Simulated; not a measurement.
Starting geometry of a relaxation of a model of amorphous Si30O60 on monolayer 1H MoS2 (0001), as a machine-learned potential (CHGNet) left it. It is a model cell: composition and starting density were chosen by hand.

```xyz
126
Lattice="9.5540 0.0000 0.0000 0.0000 11.0320 0.0000 0.0000 0.0000 20.7208" Properties=species:S:1:pos:R:3 pbc="T T T"
Mo     0.0030     1.8428     1.9145
Mo     1.5966     4.6010     1.9432
Mo     9.5479     7.3652     1.9139
Mo     1.5799    10.1094     1.8947
Mo     3.1865     1.8381     1.9194
Mo     4.7819     4.5953     1.9244
Mo     3.1850     7.3571     1.9205
Mo     4.7732    10.1110     1.9002
Mo     6.3690     1.8390     1.9004
Mo     7.9590     4.5973     1.9291
Mo     6.3675     7.3525     1.9139
Mo     7.9711    10.1061     1.8950
S      1.5931     0.9309     0.3465
S      0.0053     3.6905     0.3694
S      1.5998     6.4263     0.3772
S      9.5154     9.2041     0.3611
S      4.7718     0.9217     0.3375
S      3.1868     3.6832     0.3696
S      4.7767     6.4303     0.3535
S      3.1843     9.1881     0.3412
S      7.9662     0.9284     0.3359
S      6.3715     3.6854     0.3490
S      7.9553     6.4280     0.3560
S      6.3645     9.1853     0.3371
S      1.5911     0.9142     3.4755
S      9.5511     3.6740     3.4957
S      1.5926     6.4488     3.4928
S      9.5523     9.2016     3.4770
S      4.7819     0.9147     3.4691
S      3.1950     3.6720     3.4961
S      4.7805     6.4346     3.4875
S      3.1802     9.2010     3.4711
S      7.9651     0.9192     3.4575
S      6.3692     3.6654     3.4843
S      7.9566     6.4375     3.4875
S      6.3670     9.1960     3.4710
Si     3.7117     7.9340    16.6026
Si     5.3111     7.8927    12.4900
Si     9.1549     2.6194     9.4167
Si     8.9568     0.5558    11.4469
Si     0.1018     9.4668    13.4097
Si     2.2930     2.2376    17.0549
Si     2.7043     6.5947     8.4480
Si     2.5774     7.7961    13.6766
Si     8.4197     7.9279    15.4773
Si     5.9455     6.4538    15.2650
Si     5.8845    10.8358     7.3203
Si     2.0629     4.4883     9.2530
Si     4.6366     3.9942    10.7529
Si     8.9633     3.2050    12.3318
Si     1.2019     9.0252     8.1102
Si     0.7024     4.4705    17.3595
Si     4.7018     1.1434     9.7391
Si     7.0539     2.2059    14.2675
Si     8.0677    10.7750    15.5048
Si     0.9444     7.4342    17.7681
Si     6.3519    10.3093    11.2136
Si     4.5242     4.0916    13.8718
Si     3.8875    10.9302    16.9173
Si     5.5780     6.6333     9.6165
Si     8.9411     2.1973    16.5739
Si     1.4759     4.8432    14.1937
Si     4.5382     1.5789    15.5557
Si     7.5586     8.6933     8.7196
Si     6.6596     2.2788     7.4204
Si     2.9100    10.6855     8.1604
O      5.9310     0.9579     8.6131
O      2.7568     0.7937    17.7336
O      0.9539     4.7055    15.7271
O      3.2598     1.0569     8.9598
O      3.2834     8.2040    15.0698
O      5.7332     3.4635     7.1454
O      6.6501     0.9151     6.4042
O      9.1855     8.7761     8.4850
O      5.3149     2.4770    14.3327
O      9.4155    10.5970    14.5823
O      8.3544     0.6846    16.8215
O      2.3316     9.5532     9.2569
O      0.0173     1.6848    12.4761
O      5.2972     0.8610    16.8477
O      5.3765     4.9381    14.9518
O      5.0824     7.0538    16.5074
O      9.4196     1.0682     9.9509
O      8.7473     8.1732    13.8689
O      8.7082     3.5180    10.7441
O      1.8673     7.6452     7.5181
O      0.3642     4.2394    13.1433
O      7.1802     9.4515    10.1037
O      4.0555     9.3875    17.3093
O      7.4351     3.0673    12.9633
O      6.8923     7.1862     8.7665
O      3.6419     0.2320    15.2495
O      8.9801     3.4397    17.6258
O      0.4283     5.8704    18.0654
O      0.6844     8.4784    18.9080
O      7.0193     0.5936    14.4950
O      4.3060    10.3861     7.2914
O      4.9325     4.3263    12.3377
O      5.1266     2.4625    10.5339
O      1.7644     6.3885    13.7904
O      2.5608     7.1636    17.4060
O      6.8112     9.5288     7.5164
O      7.5564     9.2871    15.9329
O      7.5174     6.5678    15.6890
O      3.0392     3.9352    10.4446
O      5.8549     7.2176    13.8477
O      1.5864    10.3917     7.1720
O      1.9755     3.5741    17.9389
O      0.9595     1.9327    16.1304
O      4.1808     7.1628     8.9164
O      0.9445     3.3791     8.8909
O      7.9280     2.8551    15.4485
O      8.0930     2.5111     8.2042
O      0.2509     7.8066    16.2879
O      5.4887     5.0082     9.8141
O      4.9100    10.8580    10.6569
O      1.6364     9.0338    13.2960
O      7.3049     0.5638    11.5493
O      1.6857     6.0633     9.6941
O      3.6930     7.7473    12.4944
O      5.9384     9.4048    12.4945
O      2.9168     4.0485    13.9745
O      9.3738    10.0977    11.9252
O      5.8067     7.1718    11.1352
O      3.5647     2.7444    16.1260
O      2.8495     5.0310     7.8824
```

Method: PBE, scalar-relativistic without spin-orbit coupling (plane waves to 420 eV, PAW). Sampling: the zone centre alone; Fermi-Dirac width 0.05 eV; no spin polarisation; no dispersion correction, though the sheet and the glass are held together weakly. The cell is held.

Neighbours within Mo-Mo 3.04 Å, Mo-S 2.67 Å, Mo-Si 2.74 Å, Mo-O 2.42 Å, S-S 2.46 Å, S-Si 2.53 Å, S-O 2.05 Å, Si-Si 2.60 Å, Si-O 2.04 Å, O-O 1.58 Å count as bonded. Two cations that share two anions don't count as bonded, nor two that share one unless they lie closer than Mo-Mo 2.95 Å, Mo-S 2.60 Å, Mo-Si 2.66 Å, S-S 2.25 Å, S-Si 2.31 Å, Si-Si 2.38 Å.

### Question
What does the relaxation do?

### Answer
The energy falls by 4 meV/atom in 11 steps, and the largest force component goes from 1.28 to 0.026 eV/Å. The run converged. Stress components of up to 0.9 GPa stay. Mean coordination at one set of cut-offs (metal atoms count anions alone where O, N, F or Cl are present; crystal and film together): S 3.00 to 3.00, Si 4.00 to 4.00, O 2.00 to 2.00. A later run seeded with moments lost them.

### Question
Which part of the cell moves most, and how (Å, apart from a common shift of all atoms)?

### Answer
The MoS2 sheet slides almost as a whole against the glass, mostly along y. Six of its atoms, the rest of the sheet moving nearly alike:

```tsv
atom	dx	dy	dz
S33	-0.01	0.65	0.19
S24	-0.01	0.65	0.20
S29	-0.03	0.65	0.18
Mo12	-0.03	0.64	0.21
S34	-0.02	0.65	0.18
S23	-0.01	0.65	0.18
```
